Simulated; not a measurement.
Nb₂O₅ (C2/m, No. 12, 7 atoms in the cell; start mp-1595), treated with r²SCAN+SOC (plane waves, PAW).

Numerical settings: plane-wave cutoff 560 eV, 10×10×8 k mesh (along the axes of the cell as run), Fermi–Dirac smearing 0.01 eV, PAW data made under PBE.

Cell (relaxed with PBEsol):

```
Nb2O5
1.0
    6.43425    -1.91017     0.01027
    6.43425     1.91017     0.01027
   -0.05187     0.00000     3.95760
Nb O
2 5
Direct
  0.85338   0.85338   0.93764
  0.14662   0.14662   0.06236
  0.85114   0.85114   0.48672
  0.14886   0.14886   0.51328
  0.00000   0.00000   0.00000
  0.68484   0.68484   0.00374
  0.31516   0.31516   0.99626
```

### Question
What does this level give for the band gap, smallest direct gap on the k points sampled and direct gap at Γ?

### Answer

* **band gap**: 2.64 eV (indirect)
* **smallest direct gap on the k points sampled**: 3.33 eV
* **direct gap at Γ**: 3.63 eV

Note: cell and atoms aren't relaxed at this level (largest force component 0.18 eV/Å, pressure 1.1 GPa).

The computed numbers hold no vibrational or temperature effects.

The result took about 40 core-minutes (a rough figure).

A start named mp-… is a Materials Project structure, which need not be a measured phase.
